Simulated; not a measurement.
# How far PBE and r2SCAN part for Al2Cu, H interstitial (started 1.73 Å from the nearest host atom)

Take a 12-atom supercell of Al$_{2}$Cu (space group I4/mcm, No. 140; a = 6.059 Å, c = 4.874 Å) at its relaxed geometry as the base.

(Cell as relaxed with PBE.)

Levels (PAW, earlier PAW set): PBE (420 eV, no spin-orbit coupling); r2SCAN (500 eV, without spin-orbit coupling).

Each level relaxes its own structure.

It is then changed as follows: one H atom is added in an open site, starting 1.74 Å (PBE) or 1.73 Å (r2SCAN) from the nearest host atom, atoms relaxed at fixed cell, starting from a slightly rattled geometry.

```json
[
 {"quantity": "pressure", "PBE": "3.1 GPa", "r2SCAN": "4.0 GPa"},
 {"quantity": "final site of the added atom", "PBE": "2 Al at 1.66 Å (linear)", "r2SCAN": "2 Al at 1.63 Å (linear)"},
 {"quantity": "largest displacement of a host atom from its site in the perfect cell", "PBE": "0.31 Å", "r2SCAN": "0.30 Å"}
]
```

PBE's pressure lies 0.83 GPa below r2SCAN's; both put the added atom in the same kind of site, in line between two Al atoms, with slightly shorter Al–H distances in r2SCAN. Neither level is exact; r2SCAN is the comparison here, not a measurement.

The cell is small, so the values are those of an ordered compound at a high defect concentration; dilute-limit values will differ. All final runs are without spin polarisation.
